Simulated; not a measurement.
Starting geometry of a relaxation of a model of amorphous Si29O58 on silicon (001), as a machine-learned potential (CHGNet) left it. It is a model cell: composition and starting density were chosen by hand.

```yaml
crystal:
  lattice:
    - [10.94000, 0.00000, 0.00000]
    - [0.00000, 10.94000, 0.00000]
    - [0.00000, 0.00000, 21.68478]
  atoms:
    - { symbol: Si, position: [0.11128, 0.11917, 0.01978] }
    - { symbol: Si, position: [0.36225, 0.39206, 0.01579] }
    - { symbol: Si, position: [0.07668, 0.59355, 0.01164] }
    - { symbol: Si, position: [0.37621, 0.86808, 0.00525] }
    - { symbol: Si, position: [0.61886, 0.14705, 0.01566] }
    - { symbol: Si, position: [0.87123, 0.39191, 0.03355] }
    - { symbol: Si, position: [0.65057, 0.64163, 0.01924] }
    - { symbol: Si, position: [0.84257, 0.86055, 0.00988] }
    - { symbol: Si, position: [0.98567, 0.24255, 0.08080] }
    - { symbol: Si, position: [0.24459, 0.99031, 0.07173] }
    - { symbol: Si, position: [0.98611, 0.75368, 0.07100] }
    - { symbol: Si, position: [0.23172, 0.50733, 0.07505] }
    - { symbol: Si, position: [0.48239, 0.25761, 0.07554] }
    - { symbol: Si, position: [0.73278, 0.00025, 0.07216] }
    - { symbol: Si, position: [0.49258, 0.74930, 0.07279] }
    - { symbol: Si, position: [0.73913, 0.51013, 0.09086] }
    - { symbol: Si, position: [0.11511, 0.37402, 0.13812] }
    - { symbol: Si, position: [0.36272, 0.12194, 0.13610] }
    - { symbol: Si, position: [0.11299, 0.87445, 0.13430] }
    - { symbol: Si, position: [0.36357, 0.62876, 0.13562] }
    - { symbol: Si, position: [0.60625, 0.37543, 0.14173] }
    - { symbol: Si, position: [0.85496, 0.11830, 0.13885] }
    - { symbol: Si, position: [0.60758, 0.88099, 0.13821] }
    - { symbol: Si, position: [0.86864, 0.64098, 0.14341] }
    - { symbol: Si, position: [0.98407, 0.99631, 0.19994] }
    - { symbol: Si, position: [0.23735, 0.24627, 0.19938] }
    - { symbol: Si, position: [0.98915, 0.50308, 0.19913] }
    - { symbol: Si, position: [0.24043, 0.75524, 0.19769] }
    - { symbol: Si, position: [0.48489, 0.00250, 0.20372] }
    - { symbol: Si, position: [0.72998, 0.24424, 0.20195] }
    - { symbol: Si, position: [0.48431, 0.50513, 0.20166] }
    - { symbol: Si, position: [0.73342, 0.75946, 0.20289] }
    - { symbol: Si, position: [0.10584, 0.12448, 0.26124] }
    - { symbol: Si, position: [0.35913, 0.37618, 0.26184] }
    - { symbol: Si, position: [0.12023, 0.62633, 0.25869] }
    - { symbol: Si, position: [0.35641, 0.87774, 0.26581] }
    - { symbol: Si, position: [0.61249, 0.12206, 0.26897] }
    - { symbol: Si, position: [0.85113, 0.38151, 0.25749] }
    - { symbol: Si, position: [0.60916, 0.63283, 0.26464] }
    - { symbol: Si, position: [0.86207, 0.87501, 0.26637] }
    - { symbol: Si, position: [0.99436, 0.27428, 0.31532] }
    - { symbol: Si, position: [0.21786, 0.99524, 0.32706] }
    - { symbol: Si, position: [0.98828, 0.74047, 0.32169] }
    - { symbol: Si, position: [0.23779, 0.50426, 0.32510] }
    - { symbol: Si, position: [0.48897, 0.25779, 0.32565] }
    - { symbol: Si, position: [0.73784, 0.99007, 0.33359] }
    - { symbol: Si, position: [0.47804, 0.74983, 0.32938] }
    - { symbol: Si, position: [0.73627, 0.50747, 0.32569] }
    - { symbol: Si, position: [0.06474, 0.43373, 0.37689] }
    - { symbol: Si, position: [0.30998, 0.16047, 0.37374] }
    - { symbol: Si, position: [0.10057, 0.85537, 0.38972] }
    - { symbol: Si, position: [0.37317, 0.60404, 0.39102] }
    - { symbol: Si, position: [0.59178, 0.40484, 0.38661] }
    - { symbol: Si, position: [0.89506, 0.20173, 0.39969] }
    - { symbol: Si, position: [0.59839, 0.86583, 0.39497] }
    - { symbol: Si, position: [0.90646, 0.58207, 0.38158] }
    - { symbol: Si, position: [0.27313, 0.30486, 0.88517] }
    - { symbol: Si, position: [0.47447, 0.06500, 0.66425] }
    - { symbol: Si, position: [0.65951, 0.80219, 0.52929] }
    - { symbol: Si, position: [0.23704, 0.10017, 0.74327] }
    - { symbol: Si, position: [0.49258, 0.12330, 0.41895] }
    - { symbol: Si, position: [0.92702, 0.54064, 0.74783] }
    - { symbol: Si, position: [0.08754, 0.68025, 0.72916] }
    - { symbol: Si, position: [0.22449, 0.71665, 0.90122] }
    - { symbol: Si, position: [0.40213, 0.42891, 0.60027] }
    - { symbol: Si, position: [0.56184, 0.21363, 0.55271] }
    - { symbol: Si, position: [0.77869, 0.05058, 0.56770] }
    - { symbol: Si, position: [0.10051, 0.70250, 0.58264] }
    - { symbol: Si, position: [0.70361, 0.43095, 0.93104] }
    - { symbol: Si, position: [0.13490, 0.17373, 0.48359] }
    - { symbol: Si, position: [0.85751, 0.60427, 0.52898] }
    - { symbol: Si, position: [0.45462, 0.80152, 0.63132] }
    - { symbol: Si, position: [0.02790, 0.94574, 0.51346] }
    - { symbol: Si, position: [0.67477, 0.50148, 0.73958] }
    - { symbol: Si, position: [0.48056, 0.56547, 0.71693] }
    - { symbol: Si, position: [0.54303, 0.21755, 0.88407] }
    - { symbol: Si, position: [0.05608, 0.31044, 0.69404] }
    - { symbol: Si, position: [0.20013, 0.37129, 0.57751] }
    - { symbol: Si, position: [0.13189, 0.06480, 0.88784] }
    - { symbol: Si, position: [0.07968, 0.96177, 0.76522] }
    - { symbol: Si, position: [0.82369, 0.59560, 0.84017] }
    - { symbol: Si, position: [0.28461, 0.56553, 0.81917] }
    - { symbol: Si, position: [0.87737, 0.09971, 0.69411] }
    - { symbol: Si, position: [0.26230, 0.60228, 0.52473] }
    - { symbol: Si, position: [0.65583, 0.20496, 0.75756] }
    - { symbol: O, position: [0.06148, 0.84227, 0.56416] }
    - { symbol: O, position: [0.99809, 0.89449, 0.44491] }
    - { symbol: O, position: [0.81787, 0.47806, 0.88925] }
    - { symbol: O, position: [0.79071, 0.14479, 0.75034] }
    - { symbol: O, position: [0.41918, 0.57024, 0.78669] }
    - { symbol: O, position: [0.48761, 0.11297, 0.59361] }
    - { symbol: O, position: [0.76908, 0.33709, 0.98114] }
    - { symbol: O, position: [0.56266, 0.12934, 0.94336] }
    - { symbol: O, position: [0.11156, 0.39151, 0.63758] }
    - { symbol: O, position: [0.51636, 0.97862, 0.42827] }
    - { symbol: O, position: [0.47504, 0.69782, 0.68428] }
    - { symbol: O, position: [0.80257, 0.53422, 0.70090] }
    - { symbol: O, position: [0.78886, 0.03971, 0.64231] }
    - { symbol: O, position: [0.56264, 0.15047, 0.70627] }
    - { symbol: O, position: [0.19271, 0.59550, 0.76133] }
    - { symbol: O, position: [0.60339, 0.35230, 0.89215] }
    - { symbol: O, position: [0.62467, 0.54328, 0.96108] }
    - { symbol: O, position: [0.16259, 0.22926, 0.72644] }
    - { symbol: O, position: [0.16096, 0.20981, 0.86941] }
    - { symbol: O, position: [0.97346, 0.48459, 0.99930] }
    - { symbol: O, position: [0.25398, 0.42733, 0.84404] }
    - { symbol: O, position: [0.09257, 0.81297, 0.76474] }
    - { symbol: O, position: [0.12539, 0.63787, 0.94247] }
    - { symbol: O, position: [0.95226, 0.21603, 0.66578] }
    - { symbol: O, position: [0.48336, 0.50566, 0.41106] }
    - { symbol: O, position: [0.91540, 0.02951, 0.54051] }
    - { symbol: O, position: [0.96724, 0.99327, 0.71812] }
    - { symbol: O, position: [0.51775, 0.92318, 0.66588] }
    - { symbol: O, position: [0.23476, 0.22085, 0.43429] }
    - { symbol: O, position: [0.77368, 0.71948, 0.55342] }
    - { symbol: O, position: [0.60855, 0.15633, 0.82414] }
    - { symbol: O, position: [0.82578, 0.07024, 0.38641] }
    - { symbol: O, position: [0.33238, 0.07677, 0.68467] }
    - { symbol: O, position: [0.29887, 0.64831, 0.45597] }
    - { symbol: O, position: [0.71060, 0.18369, 0.55544] }
    - { symbol: O, position: [0.68979, 0.94624, 0.54151] }
    - { symbol: O, position: [0.99629, 0.18968, 0.45738] }
    - { symbol: O, position: [0.68568, 0.57717, 0.80665] }
    - { symbol: O, position: [0.27700, 0.32983, 0.95867] }
    - { symbol: O, position: [0.32632, 0.77418, 0.94978] }
    - { symbol: O, position: [0.18115, 0.47147, 0.52156] }
    - { symbol: O, position: [0.88777, 0.62832, 0.45632] }
    - { symbol: O, position: [0.15003, 0.03107, 0.50603] }
    - { symbol: O, position: [0.54185, 0.77028, 0.57154] }
    - { symbol: O, position: [0.39134, 0.55947, 0.56153] }
    - { symbol: O, position: [0.41729, 0.45872, 0.67407] }
    - { symbol: O, position: [0.73922, 0.75226, 0.99019] }
    - { symbol: O, position: [0.66620, 0.35204, 0.75141] }
    - { symbol: O, position: [0.64416, 0.78235, 0.45527] }
    - { symbol: O, position: [0.99444, 0.40253, 0.74356] }
    - { symbol: O, position: [0.03870, 0.01170, 0.83433] }
    - { symbol: O, position: [0.12408, 0.70217, 0.65742] }
    - { symbol: O, position: [0.52397, 0.34952, 0.57790] }
    - { symbol: O, position: [0.15710, 0.24149, 0.54961] }
    - { symbol: O, position: [0.40034, 0.23618, 0.86451] }
    - { symbol: O, position: [0.05197, 0.06949, 0.95165] }
    - { symbol: O, position: [0.98031, 0.61508, 0.57151] }
    - { symbol: O, position: [0.51528, 0.19913, 0.48283] }
```

Computed with PBE, scalar-relativistic without spin-orbit coupling (plane waves to 420 eV, PAW). Sampling: the zone centre alone; Fermi-Dirac width 0.05 eV; no spin polarisation. One k-point is coarse where levels lie close to the Fermi energy, as here: forces can move by some tenths of an eV/Å on a denser mesh. The cell may change along c alone.

Neighbours within Si-Si 2.60 Å, Si-O 1.92 Å, O-O 1.58 Å count as bonded. Two cations that share two anions don't count as bonded, nor two that share one unless they lie closer than Si-Si 2.38 Å.

Task: What does the relaxation do?

Result: The energy falls by 51 meV/atom in 45 steps, and the largest force component goes from 1.77 to 0.029 eV/Å. The calculation finished and met its thresholds. The volume changes by -0.4 %, to 2584.3 Å³ (the energy change holds a step of up to some meV/atom where a fresh plane-wave basis is taken at the new cell). Stress components of up to 0.7 GPa stay. Mean coordination at one set of cut-offs (metal atoms count anions alone where O, N, F or Cl are present; crystal and film together): Si 3.84 to 3.88, O 2.00 to 2.00. A later run seeded with moments kept them and lay lower, so this end isn't the lowest state found.

Task: How do the atoms move (Å, apart from the cell's own change and a common shift)?

Result: 
```csv
atom,dx,dy,dz
Si61,-0.84,-0.81,1.08
O141,1.28,0.04,-0.22
Si5,-0.79,-0.94,-0.13
Si2,-0.66,-0.85,0.15
O118,0.25,-0.04,0.75
Si79,0.33,0.51,-0.46
O124,0.48,0.50,-0.14
O122,-0.40,0.50,-0.01
Si1,0.59,0.20,-0.15
O114,-0.44,0.08,-0.44
Si64,0.52,-0.14,0.31
O104,-0.03,0.60,0.10
O128,-0.35,0.25,-0.41
O91,-0.37,0.34,0.28
Si54,-0.52,0.24,0.06
O89,0.10,0.53,-0.13
O115,0.36,0.33,-0.24
O108,0.45,0.03,0.28
Si70,-0.36,0.27,-0.23
Si49,-0.10,-0.04,-0.49
O125,0.21,0.45,-0.06
O123,0.15,0.45,-0.15
O106,0.35,0.30,-0.08
O127,-0.04,-0.47,0.02
O90,0.16,0.39,-0.11
Si50,-0.09,-0.32,0.26
O96,-0.28,0.25,-0.18
O143,-0.25,-0.28,0.17
O129,0.37,-0.12,0.12
O133,-0.14,0.33,0.17
O110,0.14,-0.35,0.10
O112,-0.32,0.07,0.22
Si4,0.23,0.20,0.24
O142,0.28,0.23,-0.13
O100,0.04,0.35,0.16
O139,-0.04,0.22,-0.30
Si72,0.13,0.25,-0.24
Si51,0.07,-0.32,0.18
Si53,0.06,-0.36,-0.04
Si45,-0.20,-0.30,0.10
Si68,0.20,0.31,-0.04
Si82,0.21,0.29,-0.08
O86,0.18,0.32,0.01
O119,0.36,-0.01,0.01
Si57,0.19,0.30,-0.07
Si13,-0.11,-0.33,-0.07
Si52,0.26,-0.22,0.10
Si12,-0.07,-0.32,0.13
Si75,0.06,0.29,-0.18
Si8,-0.06,-0.20,-0.26
O137,0.19,0.26,-0.01
Si9,0.05,-0.21,-0.24
Si85,0.05,0.31,0.00
Si14,-0.13,-0.22,-0.18
Si41,-0.24,-0.19,-0.05
Si60,-0.08,0.02,0.30
O109,0.29,-0.07,0.00
Si17,-0.18,-0.23,0.07
Si42,-0.17,-0.22,0.08
O99,0.13,0.26,-0.04
Si74,0.04,0.28,-0.01
O93,-0.08,-0.22,-0.16
Si22,-0.08,-0.15,-0.22
Si58,0.02,0.16,0.22
O132,-0.07,-0.26,0.04
Si21,-0.05,-0.21,-0.15
Si30,-0.10,-0.21,-0.12
Si29,-0.05,-0.24,0.09
O117,-0.21,0.08,0.12
O107,-0.22,0.11,0.07
O88,-0.20,0.13,-0.09
O103,0.20,0.10,0.11
O87,-0.07,-0.23,0.05
Si36,-0.11,-0.20,0.08
O136,0.05,0.21,0.12
Si38,-0.16,-0.15,-0.11
Si18,-0.04,-0.14,0.19
Si80,-0.20,0.11,0.06
O126,0.10,0.22,-0.01
O111,-0.17,0.06,-0.16
Si20,-0.06,-0.23,0.02
O113,0.08,0.20,-0.08
Si6,0.14,-0.05,-0.17
Si31,-0.01,-0.23,-0.03
Si16,0.10,-0.20,0.01
Si7,-0.04,-0.21,0.08
Si66,-0.19,0.04,0.12
Si15,-0.05,-0.21,0.05
Si84,0.14,0.17,0.02
Si35,-0.07,-0.18,0.09
Si48,-0.08,-0.19,-0.04
Si28,-0.07,-0.20,0.01
Si37,-0.06,-0.20,0.04
O120,-0.19,0.05,0.05
Si3,0.11,-0.06,0.16
Si33,-0.11,-0.17,0.04
Si26,-0.11,-0.13,0.11
O92,0.13,0.04,-0.15
O102,-0.15,-0.12,0.06
O95,-0.12,-0.13,-0.08
O138,0.01,0.15,-0.14
Si71,0.15,0.09,0.09
Si77,0.19,0.01,-0.01
Si63,0.03,0.18,-0.05
O121,-0.14,0.12,-0.06
O135,0.15,0.08,-0.07
O101,-0.09,-0.09,0.14
O130,0.05,0.15,0.09
Si34,-0.03,-0.17,0.06
Si59,0.16,0.07,-0.03
Si27,-0.10,-0.15,0.04
Si47,0.04,-0.17,0.01
Si73,-0.12,0.09,-0.09
Si25,-0.12,-0.12,-0.06
O94,0.17,0.00,-0.03
Si23,-0.03,-0.17,0.00
Si44,0.11,-0.10,0.09
O105,0.12,0.02,-0.12
Si83,0.00,0.17,0.00
Si39,-0.03,-0.16,-0.05
Si56,-0.11,-0.13,0.00
Si78,0.08,0.09,-0.12
Si62,0.12,0.03,-0.10
O131,0.08,0.14,-0.01
Si81,0.08,0.14,-0.01
O98,0.05,0.15,-0.03
O116,0.10,0.10,-0.06
Si19,-0.07,-0.14,0.01
Si67,-0.11,0.09,-0.02
Si10,-0.01,-0.07,0.12
Si46,-0.02,-0.03,0.13
Si11,-0.09,-0.08,-0.02
Si43,-0.04,-0.10,0.06
Si40,-0.05,-0.07,0.08
Si65,0.05,0.11,-0.02
Si24,-0.02,-0.10,0.04
Si32,-0.02,-0.10,0.04
O97,0.09,0.00,-0.01
Si76,-0.01,-0.07,-0.06
Si69,-0.07,-0.02,-0.02
O140,-0.02,-0.01,-0.06
Si55,-0.02,-0.03,0.00
O134,0.00,-0.02,-0.01
```
